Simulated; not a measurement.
By PBEsol, the system below comes out a metal.

Here is the system:

```yaml
crystal:
  lattice:
    - [3.24458, 0.00000, 0.00000]
    - [0.00000, 3.24458, 0.00000]
    - [1.62229, -1.62229, 2.29427]
  atoms:
    - { symbol: Zr, position: [0.50000, 0.50000, 0.00000] }
    - { symbol: N, position: [0.00000, 0.00000, 0.00000] }
```

Space group of this cell: Fm-3m, rock salt. The cell is taken as given; by PBEsol its mean pressure is -6.1 GPa.

G/A is the ballistic conductance per area of the perfect crystal, without scattering, averaged over 0.1 eV about the Fermi level. It is counted on 28 × 28 or 30 × 30 k-points across the current, so changes in its last digit mean little. The current runs along the normal of the first two printed vectors, the (001) plane. All runs by the program, plane waves and PAW, without spin-orbit coupling; the base is PBEsol.

| run | mean pressure (GPa) | G/A, both spins (10¹⁵ S/m²) |
|---|---|---|
| base | -6.1 | 1.06 |
| all lengths scaled by 0.98 | 10.7 | … |
| all lengths scaled by 1.02 | -18.7 | 1.02 |
| lengths across the current scaled by 0.98, ions clamped | 4.9 | 1.04 |
| lengths across the current scaled by 1.02, ions clamped | -14.7 | … |
| lengths along the current scaled by 0.97, ions clamped | 2.4 | 1.09 |
| lengths along the current scaled by 1.03, ions clamped | -12.3 | … |

### Question
Some entries are withheld; supply them.

### Answer

- all lengths scaled by 0.98, G/A, both spins (10¹⁵ S/m²): 1.08
- lengths across the current scaled by 1.02, ions clamped, G/A, both spins (10¹⁵ S/m²): 1.05
- lengths along the current scaled by 1.03, ions clamped, G/A, both spins (10¹⁵ S/m²): 0.97
